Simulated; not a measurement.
**What uniaxial strain ε_xx = −1.38 % does to hypothetical fluorite TaGe2**

Base system: TaGe2 in the fluorite structure (space group Fm-3m, No. 225; a = 6.232 Å; a hypothetical phase, not in the database extracts checked; relaxed with 0.1 eV smearing). Axes: x, y, z lie along the cube axes.

Now apply this change: uniaxial strain ε_xx = −1.38 %, all other strain components held at zero, atoms relaxed at fixed cell.

Level of theory: r2SCAN (plane waves to 500 eV, PAW, no SOC). k-mesh 16×16×16 (Γ-centred); smearing 0.1 eV (Fermi–Dirac).

The volume per atom drops by 0.278 Å³ (20.17 Å³ → 19.90 Å³) and the space group becomes I4/mmm (No. 139) (base: Fm-3m (No. 225)). The energy rises by 0.8 meV/atom and the pressure (mean of the normal stresses, compression positive) goes from zero to 1.5 GPa. The band gap is still zero and the stress (xx, yy, zz, yz, xz, xy; compression positive) is (0.9, 1.8, 1.8, 0.0, 0.0, 0.0) GPa.

Final structure:

```
TaGe2
1.0
    0.00000     3.11619     3.11619
    3.07319     0.00000     3.11619
    3.07319     3.11619     0.00000
Ta Ge
1 2
Cartesian
  0.00000   0.00000   0.00000
  1.53659   1.55809   1.55809
  4.60978   4.67428   4.67428
```

Cost of the whole job for the changed cell (relaxation, final SCF and bands): roughly 100 core-seconds.

The stress along the compressed axis is smaller than across it, which points to C11 < C12: the cubic cell is elastically unstable against a tetragonal distortion and is held here by its symmetry. No phonon test of stability was made. The final runs are not spin-polarised. An odd electron count without spin: TaGe2. Magnetic states were not tried.

The program is a code for electronic structure.
